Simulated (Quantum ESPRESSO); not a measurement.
Short convergence ladders for a (110) slab of Na (cut from a parent of space group no. 229; 2 atoms in the cell)

```
CELL_PARAMETERS angstrom
      3.70771     0.00000     0.00000
     -4.94362     3.49567     0.00000
      0.00000     0.00000    17.02728
ATOMIC_POSITIONS crystal
  Na 0.00000 0.50000 0.41110
  Na 0.00000 0.00000 0.58889
```

Base method: PBE, GBRV 1.5 ultrasoft (PBE) pseudopotentials (plane waves; Quantum ESPRESSO 7.5).

Base settings: ecutwfc = 40 Ry; ecutrho = 200 Ry; occupations = smearing; smearing = fd; degauss = 0.0073499 Ry; potentials = {Na: na_pbe_v1.5.uspp.F.UPF}; K_POINTS = automatic 7 7 1 0 0 0; conv_thr = 1e-09 Ry; mixing_beta = 0.3.

The count of work is k-points × plane waves × bands × iterations; it is no time. Core times come from one kind of shared machine, to one figure; runs under 30 s give none.

**The vacuum**

All steps have a single k-point across the vacuum. That is too few where the slabs still couple, so the rows of thin vacuum mix this sampling error with the slabs' interaction, and their positive energies don't show that the slabs repel each other. The vacuum needed is that for this mesh.

The mesh stays at the base's, so the ladder's end is converged at best in this setting alone.

Only quantities that move along the ladder and can be compared are tabulated.

```csv
vacuum between outermost atoms (Å),free energy less the last step's (meV/atom),largest difference of a force vector from the last step's (eV/Å),count of work / last,core time / last (rough)
3.0,-209.77,0.053,0.23,–
4.0,-29.31,0.115,0.21,–
5.0,34.15,0.030,0.24,–
7.0,19.58,0.016,0.38,0.3
10.0,1.84,0.001,0.49,0.5
14.0,0.04,0.001,0.64,0.8
30.0,0.00,0.000,1.0,1
```

Smallest vacuum between outermost atoms (Å) that holds the forces within 0.02 eV/Å of the last step, with all finer ones: 7.0, at 0.38 of the last step's count of work and about 0.3 of the last step's time; the step before is off by 0.030 eV/Å.

Smallest vacuum between outermost atoms (Å) that holds the free energy within 2 meV/atom of the last step, with all finer ones: 10.0; the step before is off by 20 meV/atom.

**The k-point mesh**

Only quantities that move along the ladder and can be compared are tabulated.

| K_POINTS | free energy less the last step's (meV/atom) | largest difference of a force vector from the last step's (eV/Å) | count of work / last | core time / last (rough) |
|---|---|---|---|---|
| automatic 3 3 1 0 0 0 | -38.16 | 0.117 | 0.013 | – |
| automatic 5 5 1 0 0 0 | -22.51 | 0.010 | 0.031 | – |
| automatic 7 7 1 0 0 0 | -1.27 | 0.010 | 0.074 | 0.1 |
| automatic 8 8 1 0 0 0 | -0.82 | 0.017 | 0.081 | 0.06 |
| automatic 11 11 1 0 0 0 | 0.02 | 0.007 | 0.18 | 0.2 |
| automatic 29 29 1 0 0 0 | 0.00 | 0.000 | 1.0 | 1 |

Coarsest K_POINTS that holds the free energy within 0.5 meV/atom of the last step, with all finer ones: automatic 11 11 1 0 0 0, at 0.18 of the last step's count of work and about 0.2 of the last step's time; the step before is off by 0.82 meV/atom.

**The plane-wave cutoff**

Moved along: ecutrho.

The mesh stays at the base's, so the ladder's end is converged at best in this setting alone.

Only quantities that move along the ladder and can be compared are tabulated.

| ecutwfc | free energy less the last step's (meV/atom) | largest difference of a force vector from the last step's (eV/Å) | count of work / last | core time / last (rough) |
|---|---|---|---|---|
| 20 Ry | 5083.56 | 0.022 | 0.11 | – |
| 28 Ry | 257.47 | 0.003 | 0.17 | 0.2 |
| 40 Ry | 5.37 | 0.004 | 0.32 | 0.4 |
| 48 Ry | 3.50 | 0.005 | 0.42 | 0.3 |
| 80 Ry | 0.00 | 0.000 | 1.0 | 1 |

Coarsest ecutwfc that holds the free energy within 5 meV/atom: not settled: the last two steps still differ by 3.5 meV/atom, over half the tolerance, so the ladder does not show it.

Coarsest ecutwfc that holds the forces within 0.02 eV/Å of the last step, with all finer ones: 28 Ry, at 0.17 of the last step's count of work and about 0.2 of the last step's time; the step before is off by 0.022 eV/Å.

On the base run: the starting cell has typed, rounded lattice constants, without a prior relaxation at this level. The slab is cut from that crystal, and its faces are unrelaxed. Its lattice was rescaled by up to half a per cent.
